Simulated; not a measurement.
Surface: Si(100) 2x1 dimer surface, one row of 4 dimers, 5 layers, bottom layer H-capped and fixed, every top atom capped by H; cell 7.7 x 15.3 Å; two neighbouring H replaced by SH; about 5 Å thick over the host's atoms, 24 atoms held; the lower dihydride is canted and the layers over it are shifted sideways by a few tenths of an Å, alike in all states. Computed with PBE-D3(BJ) (plane waves to 420 eV, PAW). k mesh 2 x 1 x 1. The slab states were run without spin polarisation. No spin-orbit coupling. A thicker slab, a larger cell or a denser mesh can move such energies by a tenth of an eV or more. No zero-point or entropy terms are included. Each state was relaxed from one prepared geometry.

End state of this step: H2S attacks the fragment of TMI (twice exchanged) and alkane forms. Atoms near the product:

| atom | x (Å) | y (Å) | z (Å) |
|---|---|---|---|
| Si(1) | 1.673 | 4.478 | 7.614 |
| Si(3) | 4.077 | 4.477 | 7.614 |
| H(30) | 1.124 | 4.462 | 9.010 |
| H(31) | 4.626 | 4.461 | 9.010 |
| S(62) | 4.921 | 8.331 | 9.590 |
| S(64) | 0.828 | 8.331 | 9.588 |
| In(a0) | 2.875 | 8.579 | 10.838 |
| C(a5) | 2.874 | 5.259 | 11.700 |
| H(a6) | 2.876 | 4.171 | 11.838 |
| H(a7) | 1.972 | 5.542 | 11.144 |
| H(a8) | 3.767 | 5.543 | 11.128 |
| S(c0) | 2.901 | 9.146 | 13.173 |
| H(c1) | 2.883 | 5.752 | 12.679 |
| H(c2) | 1.548 | 9.166 | 13.228 |

Question: What energy does it take to move CH4 into the gas, one a cell, with the surface relaxed behind it, and what are its closest contacts before it leaves?

Answer: 0.18 eV. Its closest contacts to the rest of the cell: H(a8)...H(31) 2.53 Å, H(a7)...H(30) 2.54 Å, H(a8)...In(a0) 3.18 Å.

Here TMI is trimethylindium.
